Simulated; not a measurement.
Where the default PAW files enter, the runs use the earlier of the program's two default sets.

Crystal: YPO$_{4}$ (I4_1/amd, not sure to be the ambient phase, 12 atoms a cell, 11.9 Å³ an atom); planes in its conventional cell.

All values below come from r2SCAN (plane waves, PAW).

The gap is the functional's own, uncorrected, and κ follows it; spin-orbit coupling is left out. Mid-gap values are interpolated between the computed energies.

```json
[
 {"plane": "(100)", "area of the cell (Å²)": "41.5", "mid-gap κ (1/Å)": "0.45", "largest κ in the gap (1/Å)": "0.45"},
 {"plane": "(110)", "area of the cell (Å²)": "29.3", "mid-gap κ (1/Å)": "(withheld)", "largest κ in the gap (1/Å)": "(withheld)"}
]
```

Question: The slowest decay depends on the direction. Supply the withheld values.

Answer: 
- (110), mid-gap κ (1/Å): 0.51
- (110), largest κ in the gap (1/Å): 0.52
